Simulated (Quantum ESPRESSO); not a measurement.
Convergence series on MoWSe4 (P-3m1, 12 atoms in the cell)

```
MoWSe4
1.0
    3.32281     0.00000     0.00000
   -1.66141     2.87764     0.00000
    0.00000     0.00000    37.85056
Mo W Se
2 2 8
Direct
  0.33333   0.66667   0.71819
  0.66667   0.33333   0.28181
  0.33333   0.66667   0.09393
  0.66667   0.33333   0.90607
  0.33333   0.66667   0.95057
  0.66667   0.33333   0.04943
  0.33333   0.66667   0.32609
  0.66667   0.33333   0.67391
  0.66667   0.33333   0.76249
  0.33333   0.66667   0.23751
  0.66667   0.33333   0.13843
  0.33333   0.66667   0.86157
```

Computed with LDA (PZ), GBRV 1.5 ultrasoft (LDA) pseudopotentials (plane waves; Quantum ESPRESSO).

The starting cell comes from a database of computed structures (which also holds hypothetical and non-ambient phases and stackings), without a prior relaxation at this level. Spin-orbit coupling is off. The cell holds a slab of four layers (two of MoSe2, two of WSe2) with vacuum between its periodic images. The pressure is averaged over the whole cell, vacuum included, so it depends on the vacuum's width and isn't that of a bulk crystal. In the base run it is about -5 GPa, as the slab isn't relaxed at this level.

Held fixed: ecutwfc = 40 Ry; ecutrho = 320 Ry; occupations = fixed; potentials = {Mo: mo_lda_v1.uspp.F.UPF, W: w_lda_v1.2.uspp.F.UPF, Se: se_lda_v1.uspp.F.UPF}; nbnd = 58; conv_thr = 1e-11 Ry.

ΔF is the free energy per atom less that of the last row (automatic 9 9 1 0 0 0).

The series runs over K_POINTS = automatic 1 1 1 0 0 0; automatic 2 2 1 0 0 0; automatic 3 3 1 0 0 0; automatic 4 4 1 0 0 0; automatic 5 5 1 0 0 0; automatic 6 6 1 0 0 0; automatic 9 9 1 0 0 0.

Problem. From which setting on does the energy stay within 2 meV/atom of the last one?

Solution. From K_POINTS = automatic 5 5 1 0 0 0 on; the one before it is off by 18 meV/atom.

Problem. From which setting on does the pressure stay within 1 GPa of the last one?

Solution. From K_POINTS = automatic 3 3 1 0 0 0 on; the one before it is off by 1.3 GPa. The value it settles on is -5.4 GPa at this level of theory and with the other settings as held.

```tsv
K_POINTS	ΔF (meV/atom)	pressure (GPa)	largest force (eV/Å)	gap on the mesh (eV)	k-points	iterations
automatic 1 1 1 0 0 0	3083.9	5.31	3.528	2.071	1	39
automatic 2 2 1 0 0 0	311.2	-4.15	0.413	1.447	2	33
automatic 3 3 1 0 0 0	-8.0	-5.62	0.943	1.190	3	46
automatic 4 4 1 0 0 0	-17.6	-5.60	0.789	1.493	4	35
automatic 5 5 1 0 0 0	0.32	-5.40	0.766	1.315	5	39
automatic 6 6 1 0 0 0	0.50	-5.42	0.765	1.226	7	35
automatic 9 9 1 0 0 0	0.00	-5.42	0.768	1.228	12	36
```

The gap is read on the k-point mesh of the run and can differ from the gap over the whole zone at this level.
